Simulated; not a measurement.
# Si: response to strain

The parent structure is Si (space group Ia-3, No. 206).

Si is taken in the cubic space group Ia-3 (No. 206), Pearson symbol cI16. Lattice parameters: a = 6.6016 Å, b = 6.6016 Å, c = 6.6016 Å, α = 90.00°, β = 90.00°, γ = 90.00°. Si on 16c sees 4 Si at 2.340–2.372 Å (tetrahedral). (Neighbours: up to the widest gap in distance over summed covalent radii, below 1.35, at either atom.)
(The calculation used a cell of 8 atoms; values per cell refer to that cell.)

Strains are applied to the cell and any free atomic positions relax.

Level of theory: PBEsol, spin-orbit coupling left out.

Notes on the quantities. energy relative to the base: free energy F.

```tsv
isotropic strain (%)	energy relative to the base (meV/atom)
-3.8	74.9
-2.3	?
0	0.0
1.47	9.4
2.83	33.4
```

Problem. Fit ΔE = Aε² + Bε³ (ε in %) to the rows shown and predict the withheld row.

Solution. Least squares on the printed values gives A = 4.60 and B = -0.15 meV/atom (largest residual 0.1 meV/atom); this predicts 26.2 meV/atom, and the run gives 26.2 meV/atom, in agreement.

No phonon test of stability was made. This is not the structure that Si has at room temperature and ambient pressure.
